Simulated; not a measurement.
Checking a run of the unnamed code on a (100) slab of NiSi2 (cut from a parent of space group no. 225; 12 atoms in the cell). The aim is a self-consistent single point with DFT, PBE, plane waves, PAW files.

Input:

Unnamed-code input:
```yaml
# NiSi2
crystal:
  lattice:
    - [3.76883100, 0.00000000, 0.00000000]
    - [-3.76883100, 3.76883100, 0.00000000]
    - [0.00000000, 0.00000000, 19.46750000]
  atoms:
    - { symbol: Ni, position: [0.00000000, 0.00000000, 0.46526300] }
    - { symbol: Ni, position: [0.00000000, 0.50000000, 0.32631300] }
    - { symbol: Ni, position: [0.00000000, 0.00000000, 0.74316200] }
    - { symbol: Ni, position: [0.00000000, 0.50000000, 0.60421200] }
    - { symbol: Si, position: [0.50000000, 0.50000000, 0.25683800] }
    - { symbol: Si, position: [0.50000000, 0.00000000, 0.25683800] }
    - { symbol: Si, position: [0.50000000, 0.00000000, 0.39578800] }
    - { symbol: Si, position: [0.50000000, 0.50000000, 0.39578800] }
    - { symbol: Si, position: [0.50000000, 0.50000000, 0.53473700] }
    - { symbol: Si, position: [0.50000000, 0.00000000, 0.53473700] }
    - { symbol: Si, position: [0.50000000, 0.00000000, 0.67368700] }
    - { symbol: Si, position: [0.50000000, 0.50000000, 0.67368700] }
kpoints:
  mp_grid:
    grid: [8, 8, 1]
hamiltonian:
  xc: pbe
  pseudopotentials:
    paw: { folder: ./paw }
    kind: paw
scf:
  occupations:
    method: methfessel_paxton
    width: 0.0147 Ry
  convergence:
    dr2_threshold: 1.0e+00 eV
output:
  forces: true
  eigenvalues: true
  stress: true
```

Output (repeated stretches shortened):

```
WARN basis.ecutwfc = 420 eV, the default
WARN scf.convergence.dr2_threshold = 1e0 eV is looser than this run's default, which is 1e-7 eV or tighter …
   [... lines left out ...]
WARN dft: RAYON_NUM_THREADS=1 ignored (pool sized by the plan → 1); use --threads N
Pseudopotentials: kind: paw
Pseudopotential: Ni, paw, valence charge 18
Pseudopotential: Si, paw, valence charge 4
Crystal: 12 atoms, lattice volume = 276.518 Å³
Basis set: ecut = 420 eV, 5377 PW (Γ), exchange–correlation on 54×72×270 points (8 copies of the dense FFT grid, shifted against one another)
Bands: 64, of which v1, the nominal top of the filled ones, is band 52 counted from 1 (51 counted from 0)
Symmetry: 8 space group operations
Space group: P4mm (ITA 99), of the structure as read, at distance tolerance 6.5e-5 Å
k-points: 15 of 64
Initial density: superposition of atomic densities (neutral atoms: chi_scale 0, normalization atom)
Initial wavefunctions: pseudopotential atomic-orbital guess
Eigensolver: davidson
Functional: x = pbe(κ = 0.804, μ = 0.2195149727645171), c = pbe(β = 0.06672455060314922)
SCF iter   1: F=—  HF=-28451.757260 eV  |F-HF|=—  |Δ(HF+E_count)|=         —  Δρ=9.29e-2  dr2=3.81e1  ethr=3.10e-3  ⟨swp⟩=10.9  Hψ=5265  notcnv=0
all-band conjugate gradients solve this SCF's bands
preconditioner: auto → LDOS
SCF iter   2: F=—  HF=-28456.632740 eV  |F-HF|=—  |Δ(HF+E_count)|=    4.88e0  S|Δr|=    0.00e0  Δρ=2.64e-1  dr2=1.58e2  ethr=3.10e-3  ⟨swp⟩=4.5  Hψ=2483  notcnv=0  defer=69
   [... lines left out ...]
WARN: F and its Harris–Foulkes estimate disagree by 7.85e-1 eV at the final density (on a DFT+U run the figure also counts the on-site term, by absolute value) …
solved again in the potential of the output density, not every published eigenvalue holds within its bar: 956 eigenvalues moved, the lowest at band 0 …
SCF 1 converged in 5 iterations: F = -28445.725237 eV  dr2 = 8.71e-1
the forces of this run sum to 5.329e-1 eV/Å along one axis, over √12 times 1.000e-2 eV/Å (the walk's relax.f_tol, or that key's default on a run that moves no …
Stability not checked (fill_not_monotonic)
Free energy (F): -28445.725237 eV
Internal energy: -28445.717897 eV  (E = F + TS)
E sigma→0 (E₀):  -28445.723402 eV
Entropy (-TS):   -0.007340 eV (-0.612 meV/atom)
Fermi energy:    5.239583 eV
   [... lines left out ...]
  atom  12  Si     0.00000000    -0.00000000     1.38524393
--- Stress (GPa, compression-positive) ---
        1.969729       0.000000       0.000000
        0.000000       1.969729       0.000000
        0.000000       0.000000       1.998254
  P = ⅓ Tr σ = 1.9792 GPa (19.792 kbar)
  The stress holds the Pulay correction. Without it, at fixed plane waves, as pw.x and ABINIT print it: P = 1.9586 GPa
```

**Question.** Is anything amiss in this input, and did it matter?

**Answer.** The run is not sound. The fault is a convergence threshold that is too loose. A loop that stops early leaves an energy error of second order in the density error, but errors of first order in forces and stress. To fix it, tighten the threshold. The run converged in 5 iterations without an error; against the sound input the free energy goes up by 61.4 meV/atom and the forces are well off. The largest force looks almost the same (1.393 to 1.385 eV/Å) only because it now sits on other atoms: on the Ni atom that had the largest one, it falls from 1.393 to 1.004 eV/Å.

An input that runs soundly differs in these lines (not the only fix; some lines may just follow from the change or write a value another way):
```diff
-  convergence:
-    dr2_threshold: 1.0e+00 eV
```

With that input, the run converged in 14 iterations: free energy E − TS (on the zero of these files) -28446.4625 eV; Fermi level (on the code's own zero) 5.48 eV; pressure averaged over the cell with its vacuum 1.52 GPa; largest force (vector length) 1.393 eV/Å (DFT, PBE, plane waves, PAW files).

On the sound input: the starting cell has typed, rounded lattice constants, without a prior relaxation at this level. The slab is cut from that crystal, and its faces are unrelaxed. Its lattice was rescaled in the plane by a random factor within 2.5 % of one. Spin polarisation is off. The two faces of this cut differ, and no dipole correction was used. Forces in this geometry exceed 1 eV/Å.
